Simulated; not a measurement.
Functionals compared on Cl on the 1x1 (001) surface of C54 TiSi2 (cut with top plane 2 Si + Ti), one in a 1x1 cell, started at the site 'hollow Si-Si-Ti #2', in the program (plane waves, PAW). The structure was relaxed with PBE; the other rows are single points on it, each with its references at the same level. Cutoff 420 eV (500 eV for r2SCAN).

Host crystal: C54 TiSi2, a metal or without a clear band gap (PBE).

Model: 13-atom slab, 6.4 Å thick at the start under the adsorbate (thin: gaps and levels are the slab's own), 8x8x1 mesh, Fermi-Dirac 0.1 eV, dipole correction, 6 atoms held, the rest relaxed; no symmetry held; no spin, no spin-orbit, no U, no dispersion correction. At the end it is bonded to Ti. In PBE it is, or lies within 0.03 eV of, the lowest of the starts that converged. These notes are the PBE run's. Adsorption energies are against ½ Cl2(g). A negative adsorption energy means that the adsorbate is more stable on the surface than in its reference.

| functional | adsorption energy (eV) | work function of the top face (eV) | change of the work function (eV) | rough cost of the single point |
|---|---|---|---|---|
| PBE | -2.55 | 5.76 | 2.06 | – |
| RPBE | -2.41 | 5.71 | 2.12 | around 50 core-seconds (rough) |
| r2SCAN | -2.83 | 5.90 | 2.21 | very roughly 110 core-seconds |

The program is a first-principles code.
